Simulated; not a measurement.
Faces of black phosphorus in 1x1 cells, as slabs relaxed from ideal cuts; for each face the lowest of the symmetric, stoichiometric cuts and spin starts that were computed. The slabs keep the symmetry of their cuts, except (011), which lost its inversion symmetry on relaxing: its two faces differ, and its relaxed γ is their mean. Real faces may buckle, or reconstruct in larger cells. No spin-orbit coupling, no Hubbard U.

Computed with PBE with D3(BJ) dispersion (plane waves to 420 eV, PAW).

```csv
face,cell area (Å²),outermost plane spacing of the ideal cut (Å),γ unrelaxed (J/m²),γ relaxed (J/m²),"work function, top face (eV)"
(001),16.93,1.48,1.12,1.06,5.18
(010),13.85,2.17,0.34,0.34,4.44
(011),36.59,0.55,1.30,0.72,___
(012),69.13,0.43,1.55,0.72,4.94
(110),22.35,0.91,2.10,___,5.27
(111),28.04,0.36,1.29,___,4.85
```

Complete the blanks.


- (011), work function, top face (eV): 4.77
- (110), γ relaxed (J/m²): 1.12
- (111), γ relaxed (J/m²): 0.97
